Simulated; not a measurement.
Consider Au in the fcc (Cu type) structure (space group Fm-3m, No. 225; a = 4.157 Å).

(Cell as relaxed with PBE.)

Levels (PAW): PBE (420 eV, no SOC); PBEsol (420 eV, scalar-relativistic without spin-orbit coupling).

Each level relaxes its own structure.

| base | PBE | PBEsol |
|---|---|---|
| volume per atom | 17.96 Å³ | 17.02 Å³ |
| lattice parameter a | 4.157 Å | 4.083 Å |
| band gap | zero | zero |

One thing is altered: a fraction x = 0.75 of the Au sites is given to Cu, ordered in a cell of 4 atoms (starting symmetry Cmmm) and fully relaxed.

| quantity | PBE | PBEsol |
|---|---|---|
| shortest interatomic distance | 2.665 Å | 2.621 Å |
| deviation of the volume from the linear (Vegard-type) interpolation | +1.6 % | +1.6 % |
| band gap | zero | zero |

PBE's shortest interatomic distance lies 0.044 Å above PBEsol's (1.7 %); the two agree on the deviation of the volume from the linear and band gap. Neither level is exact; PBEsol is the comparison here, not a measurement.

Each cell is one ordered arrangement of few atoms, which overstates ordering effects compared with a random alloy. No phonon test of stability was made. The final runs are not spin-polarised.
